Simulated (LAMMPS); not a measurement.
Symmetric tilt boundaries about [001] in SiC (zinc blende) at 0 K, each the lowest of many starting structures.

Model: classical force field (static), pair style edip/multi, file SiC.edip (LAMMPS).

```
rotation (°)     energy   Σ  excess volume  plane
------------  ---------  --  -------------  -----
14.3          2.12 J/m²  65         0.34 Å  (810)
16.3          2.27 J/m²  25         0.39 Å  (710)
22.6          2.27 J/m²  13         0.43 Å  (510)
28.1          2.11 J/m²  17         0.29 Å  (410)
36.9          1.89 J/m²   5         0.31 Å  (310)
59.5          2.22 J/m²  65         0.36 Å  (740)
61.9          2.17 J/m²  17         0.48 Å  (530)
67.4          2.19 J/m²  13         0.36 Å  (320)
71.1          2.25 J/m²  37         0.44 Å  (750)
73.7          2.44 J/m²  25         0.47 Å  (430)
77.3          2.14 J/m²  41         0.45 Å  (540)
```

Caution (rows 14.3; 16.3; 22.6; 28.1; 59.5; 61.9; 73.7; 77.3): the lowest energy was reached by under three starts, so a lower structure may have been missed.

Caution: in zinc blende a boundary also has a polarity, which the axes of the two grains fix.
